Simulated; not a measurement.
Band offset of MgSe/CdS (110) on CdS by the potential line-up, from a (110) superlattice of 7 layers of MgSe and 7 of CdS (both in the zinc blende type), in-plane lattice that of CdS; the cell holds Mg7Se7Cd7S7 (MgSe and CdS held in this type, which need not be the stable form). Offsets are the edge of CdS less that of MgSe.

Values marked by level come from PBE (plane waves to 420 eV, PAW); HSE06 (plane waves to 420 eV, PAW). Geometries and values that name no level are of the first. Spin–orbit coupling is left out; PBE gaps are too small against experiment. Its k-point mesh 6×4×1, Fermi–Dirac width 0.01 eV. HSE06 ran on meshes of its own (5×4×5); its edges and gaps are taken over the mesh and over extra points off it, mostly where PBE has its edges.

```
quantity (eV)                                          MgSe    CdS
---------------------------------------------------  ------  -----
valence edge over the bulk's mean potential (HSE06)  -0.277  0.264
conduction edge over the same (HSE06)                 3.224  2.308
```

In the superlattice the mean electrostatic potential energy in CdS lies -0.284 eV against that in MgSe (PBE).

### Question
Work out the offsets and the type of alignment.

### Answer
Valence: 0.264 − (-0.277) + (-0.284) = +0.26 eV. Conduction: 2.308 − (3.224) + (-0.284) = -1.20 eV. The junction is type I (straddling).
